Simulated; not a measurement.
Consider a periodic stack without vacuum, fcc Au (0 0 1) on tetragonal BaTiO3 (1 0 0) (film strained to the substrate, started from cuts of the bulks and a machine-learned relaxation; slabs Ba4O10Ti3 and Au12, which can lie off the formulas): substrate slab Ba4O10Ti3, film Au12, surface cells [[0, 1], [-1, 0]] and [[0, -1], [2, 1]], film strained by -4.1 and +1.1 %, outermost planes BaO/BaO and Au/Au as cut, which need not be the usual terminations and can put a slab off its formula. Its start:

```yaml
crystal:
  lattice:
    - [4.20232, 0.00000, 0.01442]
    - [0.00000, 3.98572, -0.01825]
    - [0.44417, 1.20329, 29.68005]
  atoms:
    - { symbol: Ba, position: [0.02846, 0.97390, 0.06065] }
    - { symbol: O, position: [0.48563, 0.47351, 0.06368] }
    - { symbol: Ba, position: [0.00344, 0.93784, 0.19589] }
    - { symbol: Ti, position: [0.52713, 0.45624, 0.12675] }
    - { symbol: O, position: [0.96638, 0.45620, 0.12711] }
    - { symbol: O, position: [0.46846, 0.43817, 0.19668] }
    - { symbol: O, position: [0.48103, 0.95612, 0.12826] }
    - { symbol: Ba, position: [0.98518, 0.90249, 0.33132] }
    - { symbol: Ti, position: [0.50594, 0.41898, 0.26362] }
    - { symbol: O, position: [0.94170, 0.42071, 0.26359] }
    - { symbol: O, position: [0.45055, 0.40360, 0.33043] }
    - { symbol: O, position: [0.45707, 0.92119, 0.26355] }
    - { symbol: Ba, position: [0.97124, 0.87290, 0.46680] }
    - { symbol: Ti, position: [0.48999, 0.38649, 0.40057] }
    - { symbol: O, position: [0.92929, 0.38503, 0.40010] }
    - { symbol: O, position: [0.43166, 0.37094, 0.46352] }
    - { symbol: O, position: [0.44483, 0.88629, 0.39888] }
    - { symbol: Au, position: [0.44519, 0.58897, 0.65269] }
    - { symbol: Au, position: [0.94523, 0.08923, 0.65266] }
    - { symbol: Au, position: [0.95353, 0.59747, 0.58271] }
    - { symbol: Au, position: [0.45355, 0.09821, 0.58249] }
    - { symbol: Au, position: [0.42650, 0.56407, 0.79954] }
    - { symbol: Au, position: [0.92637, 0.06405, 0.79946] }
    - { symbol: Au, position: [0.93761, 0.58030, 0.72662] }
    - { symbol: Au, position: [0.43767, 0.08022, 0.72663] }
    - { symbol: Au, position: [0.39146, 0.52274, 0.94345] }
    - { symbol: Au, position: [0.89072, 0.02307, 0.94329] }
    - { symbol: Au, position: [0.90785, 0.54262, 0.87343] }
    - { symbol: Au, position: [0.40722, 0.04253, 0.87342] }
```

The start was prepared with a machine-learned potential, and the result is one local minimum, with the in-plane cell held and forces under 0.04 eV/Å; the film can end far from its bulk form.

All values below come from PBE (plane waves to 420 eV, PAW). No spin–orbit coupling; the runs are not spin-polarised; PBE gaps are too small against experiment. Its k-point mesh 7×8×1, Fermi–Dirac width 0.05 eV.

### Question
Predict the relaxed interface.

### Answer
| Property | Result |
|---|---|
| period | 29.49 Å |
| heights between the nearest atoms of the two slabs at the two interfaces | 3.47 and 3.43 Å |
| Au–Ba contacts across the interfaces within 1.22 times the sum of covalent radii | 6, mean 4.02 Å |
